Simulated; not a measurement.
Input and output of a self-consistent single point for fcc Cu with every second close-packed plane missing (1 atoms in the cell) (unnamed code).

Computed with PBE (plane waves, PAW; the unnamed code).

The change in words: 2 x 1 x 1 supercell, one Cu atom taken out, nothing relaxed; kpoints.mp_grid.grid: 16 16 16 → 8 16 16. Reference geometry:
```xyz
1
Lattice="0.0000 1.8104 1.8104 1.8104 0.0000 1.8104 1.8104 1.8104 0.0000" Properties=species:S:1:pos:R:3 pbc="T T T"
Cu     0.0000     0.0000     0.0000
```

Reference input (self-consistent single point, DFT, PBE, plane waves, default PAW files): basis.ecutwfc = 30.9 Ry; kpoints.mp_grid.grid = 16 16 16; hamiltonian.xc = pbe; hamiltonian.pseudopotentials = {kind: paw} (the program's default PAW files); scf.occupations.method = gaussian; scf.occupations.width = 0.0073 Ry. This run's input differs from it in these lines:

Unnamed-code input:
```diff
@@ -2,3 +2,3 @@
   lattice:
-    - [0.00000000, 1.81041500, 1.81041500]
+    - [0.00000000, 3.62083000, 3.62083000]
     - [1.81041500, 0.00000000, 1.81041500]
@@ -6,3 +6,3 @@
   atoms:
-    - { symbol: Cu, position: [0.00000000, 0.00000000, 0.00000000] }
+    - { symbol: Cu, position: [0.50000000, 0.00000000, 0.00000000] }
 basis:
@@ -11,3 +11,3 @@
   mp_grid:
-    grid: [16, 16, 16]
+    grid: [8, 16, 16]
 hamiltonian:
```

Log, with long lists cut:

```
SCF iter   1: F=—  HF=-6624.410735 eV  |F-HF|=—  |Δ(HF+E_count)|=         —  Δρ=2.53e-3  dr2=4.68e-4  ethr=1.77e-3  ⟨swp⟩=5.7  Hψ=14425  notcnv=0
all-band conjugate gradients solve this SCF's bands
preconditioner: auto → none
SCF iter   2: F=—  HF=-6624.410732 eV  |F-HF|=—  |Δ(HF+E_count)|=   3.11e-6  Δρ=1.48e-3  dr2=2.78e-4  ethr=2.46e-6  ⟨swp⟩=2.1  Hψ=5940  notcnv=0
SCF iter   3: F=—  HF=-6624.410884 eV  |F-HF|=—  |Δ(HF+E_count)|=   1.52e-4  Δρ=2.44e-3  dr2=8.09e-4  ethr=1.46e-6  ⟨swp⟩=2.0  Hψ=4399  notcnv=0  recentre
SCF iter   4: F=—  HF=-6624.410738 eV  |F-HF|=—  |Δ(HF+E_count)|=   1.46e-4  Δρ=1.16e-4  dr2=2.28e-6  ethr=1.46e-6  ⟨swp⟩=2.0  Hψ=4039  notcnv=0
SCF iter   5: F=—  HF=-6624.410743 eV  |F-HF|=—  |Δ(HF+E_count)|=   4.84e-6  Δρ=6.94e-5  dr2=6.90e-7  ethr=1.20e-8  ⟨swp⟩=2.0  Hψ=4099  notcnv=0
SCF iter   6: F=-6624.410743 eV  HF=-6624.410743 eV  |F-HF|=2.09e-8  |Δ(HF+E_count)|=   3.66e-8  Δρ=6.20e-6  dr2=8.67e-9  ethr=5.26e-10  ⟨swp⟩=4.2  Hψ=11974  notcnv=0
SCF 1 converged in 6 iterations: F = -6624.410743 eV  dr2 = 8.67e-9
Free energy (F): -6624.410743 eV
Internal energy: -6624.410247 eV  (E = F + TS)
E sigma→0 (E₀):  -6624.410495 eV
Entropy (-TS):   -0.000496 eV (-0.496 meV/atom)
Fermi energy:    5.917440 eV
--- Forces (eV/Å), atoms counted from 1 ---
  atom   1  Cu     0.00000000    -0.00000000     0.00000000
--- Stress (GPa, compression-positive) ---
       -6.812656      -2.719807      -2.719807
       -2.719807      -6.812656       2.719807
       -2.719807       2.719807      -6.812656
  P = ⅓ Tr σ = -6.8127 GPa (-68.127 kbar)
  The stress holds the Pulay correction. Without it, at fixed plane waves, as pw.x and ABINIT print it: P = -6.8679 GPa
```

The run converged in 6 iterations. Against the reference run the free energy goes up by 764 meV/atom. The supercell is so small that the vacancy and its periodic images empty whole close-packed planes, so this is not the formation energy of an isolated vacancy.

The starting cell has typed, rounded lattice constants, without a prior relaxation at this level. Its lattice was rescaled by up to half a per cent. Spin polarisation is off.
